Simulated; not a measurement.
F on the 1x1 (110) surface of 3C silicon carbide (cut with top plane C + Si), one in a 2x2 cell, started at the site 'over C at depth 1.5 Å'

These are r2SCAN, at the PBE geometry and the start's symmetry (plane waves to 500 eV, PAW) values and carry that method's errors.

Set-up: 49 atoms, 7.7 Å thick at the start under the adsorbate (thin: gaps and levels are the slab's own); mesh 3x3x1; 0.01 eV smearing; dipole correction on; single point; on the structure that PBE left under its start's symmetry; spin-polarised, ending with about 1.0 μB a cell; orders that need a larger cell were not tried, no spin-orbit, no U, no dispersion correction. The program's check for a lower electronic state was not made. At the end it is bonded to Si. In PBE it is, or lies within 0.03 eV of, the lowest of the starts that converged; the order may differ at this level.

```
Property                                                                                                                 Value
--------------------------------------------------------------------------------------  --------------------------------------
adsorption energy against ½ F2(g) at the same level                                                            -104.0 kcal/mol
change of the step from the bottom to the top vacuum level, against the clean slab                                     0.30 eV
height of the binding atom over the mean of the host atoms within 0.3 Å of the top one                                 1.484 Å
magnetic moment of the cell                                                                                            1.00 μB
nearest host atoms of the binding atom                                                  Si at 1.61 Å, C at 2.82 Å, C at 2.82 Å
cost                                                                                                    roughly 8 core-minutes
```

A negative adsorption energy means that the adsorbate is more stable on the surface than in its reference.
